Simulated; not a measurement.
Band offsets of InP less GaAs at a (110) junction, both in the zinc blende type on the lattice of GaAs, plain interfaces, from a 7/7 superlattice relaxed at PBE. Every level ran on that geometry; hybrids on coarser meshes.

Methods: PBE (plane waves to 420 eV, PAW); r2SCAN (plane waves to 500 eV, PAW); HSE06 (plane waves to 420 eV, PAW); HSE06 with spin-orbit coupling (plane waves to 420 eV, PAW). Geometries and values that name no level are of the first. Values not marked SOC have no spin–orbit coupling; PBE gaps are too small against experiment. Its k-point mesh 8×6×1, Fermi–Dirac width 0.01 eV. HSE06 ran on meshes of its own (5×4×5, 4×3×1, 4×3×4); its edges and gaps are taken over the mesh and over extra points off it, mostly where PBE has its edges.

```tsv
level	valence offset (eV)	conduction offset (eV)	alignment
PBE	-0.07	+0.24	type I
r2SCAN	-0.08	+0.19	type I
HSE06 edges, PBE line-up	?	?	?
HSE06	?	?	–
HSE06+SOC	?	?	?
```

Some entries are withheld; supply them.


- HSE06 edges, PBE line-up, valence offset (eV): -0.10
- HSE06 edges, PBE line-up, conduction offset (eV): +0.13
- HSE06 edges, PBE line-up, alignment: type I
- HSE06, valence offset (eV): -0.13
- HSE06, conduction offset (eV): +0.10
- HSE06+SOC, valence offset (eV): -0.23
- HSE06+SOC, conduction offset (eV): +0.09
- HSE06+SOC, alignment: type I

Against the last row, PBE's valence offset differs by +0.16 eV and its conduction offset by +0.15 eV (PBE less that row).
